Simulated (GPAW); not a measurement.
## Short convergence ladders for ZnS (R3m, 2 atoms in the cell)

```xyz
2
Lattice="0.0000 2.7185 2.7185 2.7185 0.0000 2.7185 2.7185 2.7185 0.0000" Properties=species:S:1:pos:R:3 pbc="T T T"
Zn     0.0289     0.0289     0.0289
S      1.3593     1.3593     1.3593
```

Base method: PBE, GPAW PAW datasets PBE (gpaw-data 1.0.1) (plane waves; GPAW).

Base settings: mode = pw; ecut = 800 eV; xc = PBE; kpts = 4 4 4; mesh shift (steps) = 0 0 0; occupations.name = fermi-dirac; occupations.width = 0.02 eV; nbands = -6; convergence.bands = -4; symmetry.symmorphic = false.

The count of work is k-points × plane waves × bands × iterations; it is no time. Core times come from one kind of shared machine, to one figure; runs under 30 s give none.

**Shifted k-point meshes**

In this ladder: kpts_shift = 0.5 0.5 0.5.

Only quantities that move along the ladder and can be compared are tabulated.

| kpts | free energy less the last step's (meV/atom) | pressure (GPa) | largest difference of a force vector from the last step's (eV/Å) | count of work / last | core time / last (rough) |
|---|---|---|---|---|---|
| 2 2 2 | 10.54 | 0.64 | 0.491 | 0.0035 | – |
| 4 4 4 | -0.54 | 0.36 | 0.024 | 0.016 | – |
| 6 6 6 | -0.05 | 0.38 | 0.002 | 0.052 | 0.09 |
| 8 8 8 | 0.00 | 0.40 | 0.000 | 0.093 | 0.1 |
| 10 10 10 | 0.00 | 0.39 | 0.000 | 0.19 | 0.2 |
| 12 12 12 | 0.00 | 0.37 | 0.001 | 0.34 | 0.3 |
| 15 15 15 | 0.00 | 0.36 | 0.002 | 0.53 | 0.4 |
| 18 18 18 | 0.00 | 0.38 | 0.000 | 1.0 | 1 |

Coarsest kpts that holds the free energy within 2 meV/atom of the last step, with all finer ones: 4 4 4, at 0.016 of the last step's count of work; the step before is off by 11 meV/atom.

Coarsest kpts that holds the pressure within 0.2 GPa of the last step, with all finer ones: 4 4 4, at 0.016 of the last step's count of work; the step before is off by 0.26 GPa.

Coarsest kpts that holds the forces within 0.005 eV/Å of the last step, with all finer ones: 6 6 6, at 0.052 of the last step's count of work and about 0.09 of the last step's time; the step before is off by 0.024 eV/Å.

**The setting conv density**

Moved along: convergence.energy, convergence.eigenstates.

The mesh stays at the base's, so the ladder's end is converged at best in this setting alone.

Only quantities that move along the ladder and can be compared are tabulated.

```tsv
convergence.density	free energy less the last step's (meV/atom)	pressure (GPa)	largest difference of a force vector from the last step's (eV/Å)	gap on the mesh (eV)
0.01 e/electron	-23.12	6.43	0.055	1.936
0.001 e/electron	0.00	0.60	0.006	1.989
0.0001 e/electron	0.00	0.66	0.002	1.989
1e-06 e/electron	0.00	0.67	0.000	1.989
1e-07 e/electron	0.00	0.67	0.000	1.989
```

Coarsest convergence.density that holds the free energy within 0.5 meV/atom of the last step, with all finer ones: 0.001 e/electron; the step before is off by 23 meV/atom.

Coarsest convergence.density that holds the gap on the mesh within 0.01 eV of the last step, with all finer ones: 0.001 e/electron; the step before is off by 0.053 eV.

Coarsest convergence.density that holds the pressure within 0.1 GPa of the last step, with all finer ones: 0.001 e/electron; the step before is off by 5.8 GPa.

**The width of Fermi-Dirac smearing**

The mesh stays at the base's, so the ladder's end is converged at best in this setting alone.

Only quantities that move along the ladder and can be compared are tabulated.

```tsv
occupations.width	free energy less the last step's (meV/atom)	pressure (GPa)	largest difference of a force vector from the last step's (eV/Å)
1 eV	-217.66	3.35	0.021
0.5 eV	-12.50	1.01	0.003
0.2 eV	-0.09	0.67	0.000
0.1 eV	0.00	0.66	0.000
```

Widest occupations.width that holds the free energy within 5 meV/atom of the last step, with all finer ones: 0.2 eV; the step before is off by 13 meV/atom.

Widest occupations.width that holds the pressure within 1 GPa of the last step, with all finer ones: 0.5 eV; the step before is off by 2.7 GPa.

Widest occupations.width that holds the forces within 0.005 eV/Å of the last step, with all finer ones: 0.5 eV; the step before is off by 0.021 eV/Å.

On the base run: the starting cell has typed, rounded lattice constants, without a prior relaxation at this level. Its lattice was rescaled by up to half a per cent. One atom was moved a little off its site on purpose.
